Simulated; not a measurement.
Unnamed-code run on Li2O (Fm-3m, 3 atoms in the cell): self-consistent single point.

Method of the run: HSE06, PAW files made with PBE (plane waves; the unnamed code).

```
Li2O
1.0
    0.00000     2.38223     2.38223
    2.38223     0.00000     2.38223
    2.38223     2.38223     0.00000
Li O
2 1
Direct
  0.75000   0.75000   0.75000
  0.25000   0.25000   0.25000
  0.00000   0.00000   0.00000
```

Reference input (self-consistent single point, DFT, HSE06, plane waves, PAW files made with PBE): basis.ecutwfc = 420 eV; kpoints.mp_grid.grid = 8 8 8; hamiltonian.xc = hse06; hamiltonian.pseudopotentials = {kind: paw} (the program's default PAW files); scf.occupations.method = gaussian; scf.occupations.width = 0.05 eV. This run's input differs from it in these lines:

```diff
@@ -24,2 +24,4 @@
     width: 0.05 eV
+  exx:
+    singularity: gygi_baldereschi
 output:
```

Log, with long lists cut:

```
   [... inner SCF lines left out ...]
SCF 1 stopped early in 3 iterations: F = -979.823084 eV  dr2 = 1.56e-3
Functional: x = pbe(κ = 0.804, μ = 0.2195149727645171) + 0.25 (exact − pbe) at short range (hse, ω = 0.20786987370883472 Å⁻¹), c = pbe(β = 0.06672455060314922); HSE06 as pw.x's `hse` composes it (authors' and Libxc's form: `xc: wpbeh`)
Exchange kernel: α = 0.2500, screened, ω = 0.2079 Å⁻¹, Gygi–Baldereschi correction, v(0) = 1046.9322 eV·Å³, q-mesh 8×8×8, nearest image of the exchange supercell L = 26.95 Å, pair-density grid 15×15×15, without the augmentation charges, whose [...]
SCF 2 stopped early in 7 iterations: F = -979.732484 eV  dr2 = 1.56e-6
hybrid outer 1: dexx = +3.746e-3 eV, tail = 8.34e-6 eV
Exchange kernel: α = 0.2500, screened, ω = 0.2079 Å⁻¹, Gygi–Baldereschi correction, v(0) = 1046.9322 eV·Å³, q-mesh 8×8×8, nearest image of the exchange supercell L = 26.95 Å, pair-density grid 15×15×15, without the augmentation charges, whose [...]
SCF 3 converged in 3 iterations: F = -979.732562 eV  dr2 = 3.92e-9
hybrid outer 2: dexx = +2.330e-7 eV, tail = 1.21e-8 eV, Δε = 1.15e-3 eV (about 4.97e-5 eV left of the loop's levels)
hybrid SCF converged: 2 outer / 10 inner (+3 warm-up), last move |dexx| = 2.33e-7 eV, tail = 1.21e-8 eV
Stability not checked (fock_operator)
Free energy (F): -979.732562 eV
Frozen-core exchange: fock
Internal energy: -979.732562 eV  (E = F + TS)
E sigma→0 (E₀):  -979.732562 eV
Fermi energy:    4.207269 eV
--- Forces (eV/Å), atoms counted from 1 ---
  atom   1  Li     0.00000000    -0.00000000    -0.00000000
   [... zero for the other atoms too ...]
--- Stress (GPa, compression-positive) ---
       -8.801675      -0.000000      -0.000000
        0.000000      -8.801675      -0.000000
        0.000000      -0.000000      -8.801675
  P = ⅓ Tr σ = -8.8017 GPa (-88.017 kbar)
  The stress holds the Pulay correction. Without it, at fixed plane waves, as pw.x and ABINIT print it: P = -8.9686 GPa
```

The run converged, with 13 iterations in all over 3 SCF loops. Against the reference run the pressure stays at -8.80 GPa and the gap on the mesh stays at 6.198 eV.

The starting cell comes from a database of computed structures (which also holds hypothetical and non-ambient phases and stackings), without a prior relaxation at this level. Its lattice was rescaled by a random factor within 2.5 % of one. With a pressure of about -9 GPa the cell is away from its equilibrium volume at this level. The unnamed code's pressure includes its estimate of the finite-basis (Pulay) stress.

Keys are those of the unnamed code.
